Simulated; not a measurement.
**A short convergence ladder for PbTiO3 (cubic perovskite cell of 5 atoms with Ti moved slightly off centre, which lowers the symmetry to P4mm; not the tetragonal ferroelectric phase)**

```yaml
crystal:
  lattice:
    - [3.98985, 0.00000, 0.00000]
    - [0.00000, 3.98985, 0.00000]
    - [0.00000, 0.00000, 3.98985]
  atoms:
    - { symbol: Ti, position: [0.50000, 0.50000, 0.51253] }
    - { symbol: Pb, position: [0.00000, 0.00000, 0.00000] }
    - { symbol: O, position: [0.50000, 0.00000, 0.50000] }
    - { symbol: O, position: [0.00000, 0.50000, 0.50000] }
    - { symbol: O, position: [0.50000, 0.50000, 0.00000] }
```

Base method: PBE (plane waves, PAW).

Base settings: basis.ecutwfc = 30.9 Ry; kpoints.mp_grid.grid = 6 6 6; hamiltonian.xc = pbe; hamiltonian.pseudopotentials = {kind: paw} (the program's default PAW files); scf.occupations.method = fermi_dirac; scf.occupations.width = 0.0015 Ry.

**The width of Fermi-Dirac smearing**

The mesh stays at the base's, so the ladder's end is converged at best in this setting alone.

Only quantities that move along the ladder and can be compared are tabulated.

| scf.occupations.width | free energy less the last step's (meV/atom) | pressure (GPa) | largest difference of a force vector from the last step's (eV/Å) |
|---|---|---|---|
| 0.0735 Ry | -359.59 | 6.39 | 0.490 |
| 0.0367 Ry | -33.53 | -1.43 | 0.149 |
| 0.0147 Ry | -0.27 | -2.78 | 0.005 |
| 0.0073 Ry | 0.00 | -2.79 | 0.000 |

Widest scf.occupations.width that holds the forces within 0.02 eV/Å of the last step, with all finer ones: 0.0147 Ry; the step before is off by 0.15 eV/Å.

Widest scf.occupations.width that holds the pressure within 0.05 GPa of the last step, with all finer ones: 0.0147 Ry; the step before is off by 1.4 GPa.

Widest scf.occupations.width that holds the free energy within 1 meV/atom of the last step, with all finer ones: 0.0147 Ry; the step before is off by 34 meV/atom.

On the base run: the starting cell has typed, rounded lattice constants, without a prior relaxation at this level. Its lattice was rescaled by up to half a per cent. One atom was moved a little off its site on purpose. The program's pressure includes its estimate of the finite-basis (Pulay) stress.

Keys are those of the program.
